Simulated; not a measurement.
Phonon-limited resistivity of Nb₂CAs (P6_3/mmc) against temperature in μΩ·cm, the program with PBEsol, DFPT electron-phonon coupling, linearised Boltzmann equation, harmonic crystal at a fixed cell. x, y and z are the axes of this cell:
```yaml
crystal:
  lattice:
    - [3.29994, 0.00000, 0.00000]
    - [-1.64997, 2.85783, 0.00000]
    - [0.00000, 0.00000, 11.89849]
  atoms:
    - { symbol: Nb, position: [0.33333, 0.66667, 0.40538] }
    - { symbol: Nb, position: [0.66667, 0.33333, 0.59462] }
    - { symbol: Nb, position: [0.66667, 0.33333, 0.90538] }
    - { symbol: Nb, position: [0.33333, 0.66667, 0.09462] }
    - { symbol: As, position: [0.66667, 0.33333, 0.25000] }
    - { symbol: As, position: [0.33333, 0.66667, 0.75000] }
    - { symbol: C, position: [0.00000, 0.00000, 0.50000] }
    - { symbol: C, position: [0.00000, 0.00000, 0.00000] }
```

| T | ρ (x, y) | ρ (z) |
|---|---|---|
| 50 K | 0.32 | 0.25 |
| 77 K | 1.51 | 1.15 |
| 100 K | 3.1 | 2.3 |
| 150 K | 6.9 | … |
| 200 K | … | 8.4 |
| 250 K | 15.1 | 11.6 |
| 273 K | 17.0 | 13.1 |
| 300 K | 19.2 | 14.9 |
| 350 K | 23 | 18.1 |
| 400 K | 27 | 21 |
| 500 K | 35 | 28 |
| 600 K | 43 | 34 |
| 800 K | 59 | 46 |

What belongs in the gaps?


- 150 K, ρ (z): 5.3
- 200 K, ρ (x, y): 11.0

A metal at this level (no band gap). Only scattering by harmonic phonons is included (no impurities, grain boundaries, electron-electron scattering or thermal expansion). Spin-orbit coupling is left out. Halving the electron mesh (28x28x8) moves the resistivity by up to 4 %. Smearing 0.20 eV; phonons on a 5x5x2 q mesh, which this run doesn't test and which matters most at low temperature.

Computed structure with no diffraction record at hand here (it may be known, metastable or hypothetical): Nb2CAs (P6_3/mmc).
